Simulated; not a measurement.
Structures of equal composition on the (111) surface of silicon (Si plane on top): (√3x√3)R30° Sn adatom at H3; (√3x√3)R30° Sn adatom at T4. The slabs share one bottom face, and each structure is named by its start. These are constructed structures in small cells; real faces may alloy, dewet or reconstruct in larger ones, and not all known structures of the face are among them. Slabs of about 13 Å with all that they carry, Fermi-Dirac smearing of 0.025 eV. Bottom of the slabs: F caps. Relaxed from the named starts with such symmetry as they have, on meshes of like density; energies extrapolated to zero smearing; no spin-orbit coupling, no U. Spin-polarised runs, if any, are marked in brackets with the moment of the whole √3x√3 cell (one Sn adatom), and their order is one that fits the cell; the others ran without spin. Where a second, spin-polarised start was run, the lower counts.

All values below come from r2SCAN, at the PBE geometry (plane waves to 500 eV, PAW).

**Question.** Rank these by energy per 1x1 cell (lowest first), as r2SCAN, at the PBE geometry gives it.

**Answer.** (√3x√3)R30° Sn adatom at T4 (0.000 eV [spin, 0.5 μB a cell], no gap over 0.04 eV on the mesh), (√3x√3)R30° Sn adatom at H3 (0.153 eV [spin, 0.5 μB a cell], no gap over 0.04 eV on the mesh)
